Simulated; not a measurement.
**Worked example: self-consistent single point of a (100) slab of ZnO (cut from a parent of space group no. 186; 12 atoms in the cell)**

Method: PBE (plane waves, PAW).

Input:

Input:
```yaml
crystal:
  lattice:
    - [3.279851, 0.000000, 0.000000]
    - [0.000000, 5.254643, 0.000000]
    - [0.000000, 0.000000, 23.504000]
  atoms:
    - { symbol: Zn, position_ang: [1.366606, 2.627321, 9.876005] }
    - { symbol: Zn, position_ang: [1.366606, 0.000000, 8.000009] }
    - { symbol: Zn, position_ang: [3.006531, 2.627321, 12.689998] }
    - { symbol: Zn, position_ang: [3.006531, 0.000000, 10.814002] }
    - { symbol: Zn, position_ang: [1.366606, 2.627321, 15.503991] }
    - { symbol: Zn, position_ang: [1.366606, 0.000000, 13.627995] }
    - { symbol: O, position_ang: [1.366606, 1.991562, 8.000009] }
    - { symbol: O, position_ang: [1.366606, 4.618884, 9.876005] }
    - { symbol: O, position_ang: [3.006531, 1.991562, 10.814002] }
    - { symbol: O, position_ang: [3.006531, 4.618884, 12.689998] }
    - { symbol: O, position_ang: [1.366606, 1.991562, 13.627995] }
    - { symbol: O, position_ang: [1.366606, 4.618884, 15.503991] }
kpoints:
  mp_grid:
    grid: [7, 4, 1]
hamiltonian:
  xc: pbe
  pseudopotentials:
    kind: paw
efield:
  axis: 3
  dipole_correction: true
scf:
  occupations:
    method: cold
    width: 0.136
output:
  forces: true
  eigenvalues: true
```

Output (repeated stretches shortened):

```
WARN basis.ecutwfc = 420 eV, the default
WARN dft: RAYON_NUM_THREADS=1 ignored (pool sized by the plan → 1); use --threads N
Pseudopotentials: kind: paw
Pseudopotential: Zn, paw, valence charge 12
Pseudopotential: O, paw, valence charge 6
Crystal: 12 atoms, lattice volume = 405.078 Å³
Basis set: ecut = 420 eV, 7953 PW (Γ), exchange–correlation on 48×72×320 points (8 copies of the dense FFT grid, shifted against one another)
Bands: 66, of which v1, the nominal top of the filled ones, is band 54 counted from 1 (53 counted from 0)
Symmetry: 2 space group operations
k-points: 12 of 28 (time reversal used)
Initial density: superposition of atomic densities (neutral atoms: chi_scale 0, normalization atom), corrected by the library's trained network
Initial wavefunctions: pseudopotential atomic-orbital guess
Eigensolver: davidson
Functional: x = pbe(κ = 0.804, μ = 0.2195149727645171), c = pbe(β = 0.06672455060314922)
SCF iter   1: F=—  HF=-23314.927031 eV  |F-HF|=—  |Δ(HF+E_count)|=         —  Δρ=3.13e-3  dr2=1.80e-2  ethr=1.77e-3  p=-0.000 e·Å  D=-2.91e-8 V/Å  ΔV_dip=0.00 eV  dr2_dipole=1.03e-7  V_vac-E_F(+/−)=5.11/5.11 eV  ⟨swp⟩=8.2  Hψ=3737  notcnv=0  defer=15
all-band conjugate gradients solve this SCF's bands
efield: sawtooth ramp at fractional position 0.9500 (placed from the atoms, in the widest stretch of the axis that holds none …
preconditioner: auto → LDOS
SCF iter   2: F=—  HF=-23314.934568 eV  |F-HF|=—  |Δ(HF+E_count)|=   7.54e-3  S|Δr|=    0.00e0  Δρ=2.24e-3  dr2=1.72e-2  ethr=1.66e-5  p=0.000 e·Å  D=7.01e-5 V/Å  ΔV_dip=-0.00 eV  dr2_dipole=1.81e-7  V_vac-E_F(+/−)=5.20/5.21 eV  ⟨swp⟩=2.0  Hψ=1608  [...]
SCF iter   3: F=—  HF=-23314.931334 eV  |F-HF|=—  |Δ(HF+E_count)|=   3.23e-3  S|Δr|=    0.00e0  Δρ=5.28e-4  dr2=1.16e-3  ethr=1.59e-5  p=0.000 e·Å  D=1.21e-5 V/Å  ΔV_dip=-0.00 eV  dr2_dipole=7.31e-11  V_vac-E_F(+/−)=5.16/5.16 eV  ⟨swp⟩=2.0  Hψ=1396  [...]
SCF iter   4: F=—  HF=-23314.931528 eV  |F-HF|=—  |Δ(HF+E_count)|=   1.94e-4  S|Δr|=    0.00e0  Δρ=1.95e-4  dr2=1.47e-4  ethr=1.07e-6  p=0.000 e·Å  D=1.69e-6 V/Å  ΔV_dip=-0.00 eV  dr2_dipole=7.64e-10  V_vac-E_F(+/−)=5.17/5.17 eV  ⟨swp⟩=2.0  Hψ=1358  [...]
SCF iter   5: F=—  HF=-23314.931627 eV  |F-HF|=—  |Δ(HF+E_count)|=   9.81e-5  S|Δr|=    0.00e0  Δρ=4.30e-5  dr2=6.79e-6  ethr=1.36e-7  p=0.000 e·Å  D=1.03e-6 V/Å  ΔV_dip=-0.00 eV  dr2_dipole=2.53e-9  V_vac-E_F(+/−)=5.18/5.18 eV  ⟨swp⟩=2.0  Hψ=1302  [...]
SCF iter   6: F=—  HF=-23314.931774 eV  |F-HF|=—  |Δ(HF+E_count)|=   1.48e-4  S|Δr|=    0.00e0  Δρ=2.95e-5  dr2=2.41e-6  ethr=6.28e-9  p=0.000 e·Å  D=4.64e-7 V/Å  ΔV_dip=-0.00 eV  dr2_dipole=5.51e-10  V_vac-E_F(+/−)=5.18/5.18 eV  ⟨swp⟩=2.0  Hψ=1410  [...]
SCF iter   7: F=—  HF=-23314.931777 eV  |F-HF|=—  |Δ(HF+E_count)|=   2.20e-6  S|Δr|=    0.00e0  Δρ=6.36e-6  dr2=1.29e-7  ethr=2.23e-9  p=-0.000 e·Å  D=-3.37e-7 V/Å  ΔV_dip=0.00 eV  dr2_dipole=1.23e-10  V_vac-E_F(+/−)=5.18/5.18 eV  ⟨swp⟩=2.0  Hψ=1298 [...]
iter 8 met the thresholds in force, and the SCF goes on: an eigenvalue changes by 10.67 meV, over its tolerance of 10.00 meV (output.eigenvalues, Limitations)
SCF iter   8: F=-23314.931777 eV  HF=-23314.931777 eV  |F-HF|=1.95e-7  |Δ(HF+E_count)|=   4.48e-7  S|Δr|=    0.00e0  Δρ=1.80e-6  dr2=1.02e-8  ethr=9.26e-11  p=-0.000 e·Å  D=-1.12e-7 V/Å  ΔV_dip=0.00 eV  dr2_dipole=9.21e-12  V_vac-E_F(+/−)=5.18/5.18 [...]
SCF iter   9: F=-23314.931777 eV  HF=-23314.931777 eV  |F-HF|=4.45e-8  |Δ(HF+E_count)|=   1.53e-7  S|Δr|=    0.00e0  Δρ=8.22e-7  dr2=2.81e-9  ethr=9.48e-12  p=-0.000 e·Å  D=-3.96e-8 V/Å  ΔV_dip=0.00 eV  dr2_dipole=6.31e-13  V_vac-E_F(+/−)=5.18/5.18 [...]
SCF 1 converged in 9 iterations: F = -23314.931777 eV  dr2 = 2.81e-9
SCF converged after 9 iterations
Stability not checked (fill_not_monotonic)
an eigenvalue changed by more than its tolerance at an iteration that met the thresholds in force, so the SCF went on 1 time …
Free energy (F): -23314.931777 eV
Harris-Foulkes:  -23314.931777 eV  (|F-HF|=4.45e-8)
Internal energy: -23314.923882 eV  (E = F + TS)
E sigma→0 (E₀):  -23314.929145 eV
Entropy (-TS):   -0.007896 eV (-0.658 meV/atom)
Fermi energy:    -0.557100 eV
Step filling:    the computed levels leave a gap of 0.0000 eV = 0.0 smearing widths
Dipole field:    D = 0.000001 V/Å  (p = 0.000002 e·Å, saw-weighted, corrected)
Work function:   Φ+ = 5.1806 eV   Φ− = 5.1806 eV
Levels:          The Fermi level and band energies are counted from a zero that moves with the ramp; work functions are not
--- Per-component energies (eV) ---
  E_band       = -723.025934
  E_kinetic    = 1818.025423
  E_local      = -108377.244601  (includes V_loc(G=0)·N_el)
  E_nonlocal   = 3998.423266
  E_hartree    = 52662.740693
  E_xc         = -1252.967608
  E_vxc        = -859.684429  (∫ρ·V_xc dr)
  E_paw        = -11934.288700  (= ΣΔE_a)
  E_vpaw       = -2628.043478  (= ΣTr[D̂ρ^β])
  E_aug_tail   = 0.012217  (compensation charges beyond the density's cutoff)
  E_efield     = 0.000000  (sawtooth field / dipole correction)
  E_vefield    = 0.000000  (∫n·V_field dr)
  E_ewald      = 39770.375429
  E_smearing   = -0.007896  (= −TS)
  E_closure    = -0.000000  (closes the sum)
  Σ components = -23314.931777   (vs F -23314.931777, Δ=0.00e0)
--- Forces (eV/Å), atoms counted from 1 ---
  atom   1  Zn    -0.00000000    -0.63744776    -0.95730002
  atom   2  Zn     0.00000000     2.08799293     0.83742950
  atom   3  Zn     0.00000000     0.20369833    -0.12546327
  atom   4  Zn     0.00000000     0.20368970     0.12546311
  atom   5  Zn     0.00000000     2.08799565    -0.83742743
  atom   6  Zn    -0.00000000    -0.63745640     0.95729876
  atom   7  O     -0.00000000    -1.44713197     0.11603536
  atom   8  O     -0.00000000    -0.20364999    -0.62677433
  atom   9  O     -0.00000000    -0.00344589     0.44331408
  atom  10  O     -0.00000000    -0.00345508    -0.44331371
  atom  11  O     -0.00000000    -0.20364030     0.62677299
  atom  12  O     -0.00000000    -1.44713505    -0.11603483
  max |Σ_I F_I| component: 1.42e-5 eV/Å
--- Band table (eV; the first three rows and the last of 12) ---
  k-point 0: bands = ["-19.3340", "-19.1491", "-18.5919", "-18.5286", "-16.7502", "-16.7475", "-7.6250", "-7.5709", "-7.3229", "-7.3220", "-7.2577", "-7.2575", "-7.2479", "-7.2389", "-7.0642", "-7.0476", "-7.0462", "-6.8283", "-6.8067", "-6.7563", [...]
  k-point 1: bands = ["-19.2666", "-19.1263", "-18.6206", "-18.5857", "-16.7473", "-16.7453", "-7.6373", "-7.5977", "-7.4051", "-7.3808", "-7.2907", "-7.2887", "-7.2569", "-7.2493", "-7.0984", "-7.0477", "-7.0465", "-6.9574", "-6.8230", "-6.8033", [...]
  k-point 2: bands = ["-19.1442", "-19.1442", "-18.6533", "-18.6533", "-16.7437", "-16.7437", "-7.6444", "-7.6444", "-7.4840", "-7.4840", "-7.3120", "-7.3120", "-7.2534", "-7.2534", "-7.1145", "-7.1145", "-7.0474", "-7.0474", "-6.8770", "-6.8770", [...]
  k-point 11: bands = ["-18.9203", "-18.9203", "-18.4707", "-18.4707", "-16.6166", "-16.6166", "-7.5784", "-7.5784", "-7.5309", "-7.5309", "-7.3142", "-7.3142", "-7.1802", "-7.1802", "-7.1293", "-7.1293", "-6.9948", "-6.9948", "-6.8575", "-6.8575", [...]
```

The run converged in 9 iterations.

The starting cell comes from a database of published, mostly measured structures (it also holds non-ambient and calculated ones), without a prior relaxation at this level. The slab is cut from that crystal, and its faces are unrelaxed. Its lattice was rescaled in the plane by a random factor within 2.5 % of one. Spin polarisation is off, though cut faces can carry moments; the slab shows no gap. Forces in this geometry exceed 1 eV/Å.
